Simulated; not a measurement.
**In2HgTe4: energy against strain**

In2HgTe4 (I-4, 34.406 Å³/atom and stress up to 0.01 GPa in the relaxed cell, c along z) under an equal strain ε in the (001) plane with the normal axis free, as in a coherent film. PBEsol in a plane-wave DFT program (PAW, default set), 420 eV, 8×8×8 Γ-centred mesh, Fermi-Dirac smearing 0.05 eV; ions are relaxed, or left where forces stay under 0.02 eV/Å, within the symmetry of each cell.

Here s stands for strain and y for E less E0.

```csv
strain (%),E less E0 (meV/atom)
-1.50,1.78
-0.75,0.44
0.00,0.00
0.75,0.39
1.50,1.53
2.25,?
```

Question: Fit y against s with a parabola, and predict the withheld value at s = 2.25.

Answer: Least squares gives y = 0.001 - 0.0733·s + 0.7352·s². Residuals (row less fit): 0.015, -0.030, -0.001, 0.030, -0.015; standard error 0.034 (degrees of freedom: 2). The quadratic coefficient over the volume, 0.7352 meV × 10⁴ × 0.1602 / 34.406 Å³, is the biaxial elastic modulus of this plane = 34.2 ± 0.7 GPa (± standard error of the fit, which holds the terms cut off). At the withheld row, y = 0.001 - 0.0733 × 2.25 + 0.7352 × 2.25² = 3.558 meV/atom. The calculation gives 3.36 meV/atom, 0.198 meV/atom below the prediction (5.9 % of the range of y in the table). The row lies outside the fitted rows, so this is an extrapolation. From the scatter of the fitted rows alone, a prediction at this place has a standard error of 0.079 meV/atom, so the miss is 2.5 times that.

A polynomial of degree 3 through the 7 other runs of the series gives 3.32 there, so most of the miss is curvature that the fit leaves out. The start is a measured cell from the literature; how it stands against other phases or cation orders wasn't checked. Spin-orbit coupling is left out, which can shift these values for the heavy elements here. Rows are the converged runs of the series near zero and its far end; series whose fitted rows scatter by over a few per cent of the range, as at a crossing or softening among them, aren't shown in this form, nor equations of state whose B0' disagrees with the runs' pressures. Most that stay on the fit to the last digits aren't either.
